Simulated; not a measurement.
Cell A: ZnO (wurtzite, P6₃mc), 4 atoms in the cell, k-point mesh 12×12×8 on the run's own vectors.
```cif
data_O2Zn2
_chemical_formula_sum 'Zn2 O2'
_space_group_name_H-M_alt 'P63mc'
_space_group_IT_number 186
_space_group_name_Hall 'P 6c -2c'
_cell_length_a 3.27936
_cell_length_b 3.27936
_cell_length_c 5.29357
_cell_angle_alpha 90.000
_cell_angle_beta 90.000
_cell_angle_gamma 120.000
loop_
_atom_site_label
_atom_site_type_symbol
_atom_site_symmetry_multiplicity
_atom_site_Wyckoff_symbol
_atom_site_fract_x
_atom_site_fract_y
_atom_site_fract_z
_atom_site_occupancy
Zn1 Zn 2 b 0.33333 0.66667 0.00061 1
O1 O 2 b 0.33333 0.66667 0.37970 1
```

Cell B: TiO2 (anatase, I4₁/amd), 6 atoms in the cell; spin state with PBE: run without spin, k-point mesh 10×10×10 on the run's own vectors.
```cif
data_O8Ti4
_chemical_formula_sum 'Ti4 O8'
_space_group_name_H-M_alt 'I41/amd :1'
_space_group_IT_number 141
_space_group_name_Hall 'I 4bw 2bw -1bw'
_cell_length_a 3.79920
_cell_length_b 3.79920
_cell_length_c 9.69776
_cell_angle_alpha 90.000
_cell_angle_beta 90.000
_cell_angle_gamma 90.000
loop_
_atom_site_label
_atom_site_type_symbol
_atom_site_symmetry_multiplicity
_atom_site_Wyckoff_symbol
_atom_site_fract_x
_atom_site_fract_y
_atom_site_fract_z
_atom_site_occupancy
Ti1 Ti 4 a 0.00000 0.00000 0.00000 1
O1 O 8 e 0.00000 0.00000 0.20648 1
```
(The calculation used a cell of 6 atoms; values per cell refer to that cell.)

Cell C: TiO2 (rutile, P4₂/mnm), 6 atoms in the cell; spin state with PBE: run without spin, k-point mesh 12×8×8 on the run's own vectors.
```
TiO2
1.0
    0.00000     0.00000     2.96385
    4.64333     0.00000     0.00000
    0.00000     4.64333     0.00000
Ti O
2 4
Cartesian
  2.32166   2.32166   0.00000
  0.00000   0.00000   1.48193
  3.22652   3.22652   1.48193
  1.41681   1.41681   1.48193
  3.73847   0.90485   0.00000
  0.90485   3.73847   0.00000
```

Plane-wave PAW calculations with the program, its default PAW set, cutoff 420 eV. The structures are at rest with PBE. Neutral cells; Fermi-Dirac smearing of at most 0.05 eV in the solids, energies taken to zero width. Cells are local rest points, mostly with their start's symmetry. A dispersion term ran beside these levels; it doesn't touch the electrons. Gaps are highest filled to lowest empty Kohn-Sham level on the run's k-point mesh, states of defects and surfaces included; edges off the mesh make the true gap smaller, and under 0.08 eV counts as none.

Problem. Put the candidates in order of band gap (eV), highest first, for PBE.

Solution. B (2.14 (indirect)), C (1.86 (direct)), A (0.74 (direct))
